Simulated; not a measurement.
Step 3 of the relaxation of O vacancy + N on the O site + N on the O site in polar orthorhombic HfO2, charge 0: positions (Å) and forces (eV/Å). All values below come from PBE, PAW (plane waves to 420 eV). 2×2×2 shifted k-points, no spin polarisation. The relaxation began from host sites, with small random moves.

```
95
Lattice="10.5877 0.0000 0.0000 0.0000 10.1382 0.0000 0.0000 0.0000 10.2024" Properties=species:S:1:pos:R:3:forces:R:3 pbc="T T T"
Hf     0.2075     1.4708     1.1516   -0.8676    0.2074    0.0649
Hf     2.6297     1.4517     3.9103    0.4428   -0.3375    0.5591
Hf     2.7575     3.6445     1.3862    0.3978    0.5161    0.1121
Hf     5.1580     3.7499     3.8979   -0.1893    0.0330    0.1207
O      1.2230     2.8568     0.0028    0.0000   -0.3046    0.0963
N      1.3537     2.4258     2.6434   -0.2833    0.2020   -0.3430
N      1.8142     0.3183     0.5449   -0.2785    0.2306    0.0469
O      3.3278     4.6715     3.2075   -0.0433    0.0537   -0.0302
O      3.8502     2.3500     0.0826   -0.0525   -0.0721    0.0542
O      4.1362     2.3511     2.6448    0.0045    0.0109   -0.2498
O      4.5564     4.7373     0.6167   -0.0968    0.0111    0.1144
Hf     0.1965     1.3442     6.3967    0.0122    0.0270   -0.1202
Hf     2.4383     1.2626     9.0673    0.6797    0.5846   -0.9335
Hf     2.8250     3.7217     6.4850    0.4298    0.1734   -0.0414
Hf     5.1038     3.7443     9.0157    0.1386    0.0121   -0.2462
O      0.7121     0.3103     8.1517    0.0287    0.0193   -0.0975
O      1.2914     2.7788     5.2072   -0.2315   -0.3072   -0.1367
O      1.4387     2.6733     7.7074   -0.0372    0.0107    0.1262
O      1.8237     0.2470     5.4555   -0.0129    0.0737    0.1967
O      3.3547     4.7385     8.2828   -0.0791    0.0857    0.0535
O      3.9106     2.3890     5.1962    0.1201   -0.0523   -0.0029
O      4.1618     2.4007     7.7033   -0.1926   -0.0917    0.1020
O      4.6121     4.7478     5.7105   -0.0285    0.0228   -0.0111
Hf     0.1613     6.3788     1.3222   -0.0438   -0.0296    0.1822
Hf     2.4678     6.4193     3.8750    0.0537   -0.1414    0.1747
Hf     2.7150     8.8875     1.2981    0.8747   -1.0080    0.6212
Hf     5.0991     8.7798     3.8620    0.0295   -0.0901    0.1783
O      0.7399     5.3899     3.1296   -0.1414   -0.0834    0.0596
O      1.1866     7.7318     0.0835    0.0225    0.0226   -0.1279
O      1.3062     7.9514     2.6641    0.1755   -0.2898   -0.1663
O      1.9488     5.4136     0.6697    0.0087   -0.0183   -0.0305
O      3.2813     9.8152     3.1397    0.0642    0.0516   -0.2340
O      3.8640     7.4529     0.0524   -0.1463    0.0679    0.0578
O      4.0356     7.3782     2.6400   -0.0073    0.0431   -0.1927
O      4.5787     9.8140     0.5831   -0.2043   -0.0181   -0.0263
Hf     0.2063     6.3531     6.4968   -0.1114    0.0322   -0.2133
Hf     2.5008     6.4322     9.0297    0.1163   -0.1849   -0.1077
Hf     2.8055     8.8017     6.4093    0.0985   -0.1725   -0.0978
Hf     5.1100     8.8014     8.9797    0.2094   -0.1131   -0.1050
O      0.7442     5.4120     8.2746    0.0137   -0.0484    0.1110
O      1.1883     7.6987     5.1911    0.1139    0.1434    0.1515
O      1.4868     7.7981     7.7450   -0.0825    0.0329   -0.0035
O      1.9847     5.4177     5.7331   -0.0118    0.0193   -0.0246
O      3.3860     9.8257     8.1720   -0.1048    0.1055    0.0923
O      3.8459     7.4395     5.1606   -0.1208    0.1094    0.0261
O      4.0990     7.4237     7.7035   -0.1217    0.1084    0.0839
O      4.5661     9.8438     5.6656   -0.1363   -0.0558   -0.0673
Hf     5.4743     1.3533     1.3115    0.0064    0.1565    0.0896
Hf     7.8039     1.3513     3.8319   -0.4392    0.0271    0.0984
Hf     8.1020     3.7254     1.3119   -0.2314    0.0731    0.0649
Hf    10.4762     3.6069     3.8130   -0.2977    0.4903    0.1767
O      6.0514     0.3138     3.1215    0.1364    0.0469    0.0454
O      6.5074     2.7215     0.0438    0.0754   -0.0289    0.0107
O      6.7037     2.7439     2.5997    0.2161   -0.1009   -0.0451
O      7.2372     0.3648     0.5979    0.0455   -0.0659    0.0267
O      8.6562     4.6881     3.1323    0.1345   -0.1406    0.0436
O      9.1683     2.4019    -0.0285    0.0072   -0.2509    0.0912
O      9.2875     2.2990     2.5427    0.3574   -0.0630   -0.0792
O      9.8565     4.7270     0.5690    0.0294    0.0665   -0.0397
Hf     5.5144     1.3623     6.4429   -0.2252    0.2262    0.0035
Hf     7.7725     1.3543     8.9603   -0.1046    0.1132   -0.1241
Hf     8.1548     3.7172     6.3854   -0.2537    0.1511   -0.0183
Hf    10.4021     3.7267     8.9137   -0.1481    0.1082   -0.2243
O      6.0261     0.3441     8.2406    0.0130   -0.0788    0.0489
O      6.5550     2.7243     5.1367    0.1859   -0.1026   -0.0205
O      6.7792     2.7227     7.6888    0.0676    0.0438    0.0459
O      7.2526     0.3435     5.6895    0.0877    0.0432   -0.1221
O      8.6643     4.7579     8.2034    0.1080   -0.0671    0.0203
O      9.2213     2.3267     5.0998    0.0350   -0.1369   -0.0869
O      9.3794     2.3434     7.6443    0.1061   -0.0420    0.0674
O      9.9137     4.7115     5.7033    0.0206   -0.1768   -0.0642
Hf     5.4139     6.4552     1.3006    0.1952   -0.0762    0.0959
Hf     7.7140     6.3617     3.8339    0.0929    0.1707    0.2890
Hf     8.1314     8.8096     1.3162   -0.0453   -0.2594    0.0604
Hf    10.2956     8.5495     3.9760    0.2645    0.1855    0.0718
O      5.9847     5.4286     3.1265   -0.0385    0.0237   -0.1151
O      6.5066     7.8107     0.0427   -0.0314    0.0387    0.0523
O      6.7110     7.8260     2.6090   -0.0785   -0.0339   -0.1576
O      7.2028     5.4208     0.5892    0.0079   -0.0197    0.0620
O      8.8861     9.8228     3.1380   -0.3664    0.2353   -0.1731
O      9.1409     7.4151     0.0663    0.0261    0.0772   -0.0273
O      9.3001     7.3087     2.6257   -0.0909    0.0739   -0.2729
O      9.8465     9.7873     0.6102   -0.0294    0.2050   -0.1539
Hf     5.4733     6.4374     6.4424   -0.0177   -0.1728   -0.1385
Hf     7.7690     6.4241     8.9862   -0.1102    0.0712   -0.0831
Hf     8.1194     8.8138     6.4620   -0.1012   -0.2670   -0.1261
Hf    10.4555     8.8113     9.0183   -0.2692   -0.2337   -0.0353
O      6.0056     5.4227     8.2564    0.0652   -0.0036    0.0633
O      6.4892     7.7953     5.1462   -0.0192    0.0832   -0.0435
O      6.7356     7.7999     7.7057    0.0972   -0.0133    0.0721
O      7.2351     5.4136     5.6800    0.0579   -0.1430    0.0078
O      8.6598     9.8008     8.2474    0.1267    0.0333    0.0912
O      9.1318     7.3721     5.1455   -0.1854   -0.1215    0.2666
O      9.4096     7.4391     7.7040    0.0590    0.0701    0.1780
O      9.8624     9.7668     5.6581    0.0499    0.1948    0.2290
```

The cell's energy here lies 0.22 eV above the relaxed end, reached after 8 steps.
